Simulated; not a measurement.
The parent structure is HgS in the zinc blende structure (space group F-43m, No. 216).

```
HgS
1.0
    0.00000     2.99579     2.99579
    2.99579     0.00000     2.99579
    2.99579     2.99579     0.00000
Hg S
1 1
Direct
  0.00000   0.00000   0.00000
  0.25000   0.25000   0.25000
```

Cartesian axes are those of the cell as printed.

Calculations: DFT with PBE, PAW potentials and a 420 eV plane-wave cutoff, spin-orbit coupling left out.

For the base:

The pressure comes out as 0.0 GPa and the shortest interatomic distance is 2.594 Å.

Modification: biaxial strain +1.25 %, plane normal [111], relaxed out of plane (Cartesian); in-plane vectors clamped, the third vector and the atoms free.

### Question
Estimate the effect on the valley order.

### Answer
The valley order (the lowest conduction-band minima on the path, energy above the VBM, named in the base's zone) is Γ 0.02 eV; L along [111] 1.39 eV.

### Question
What does the calculation give for the energy relative to the base after the change?

### Answer
The energy grows by 2.3 meV/atom.

### Question
What does the calculation give for the pressure after the change?

### Answer
The pressure (mean of the normal stresses, compression positive) goes from zero to -0.7 GPa.

### Question
What does the calculation give for the shortest interatomic distance after the change?

### Answer
The shortest interatomic distance goes up by 0.010 Å to 2.604 Å.

With Hg present, leaving out spin-orbit coupling can change the band edges. Stability against distortions was not tested. All final runs are without spin polarisation. Gaps under 0.05 eV, about the width of the smearing, are given as zero.
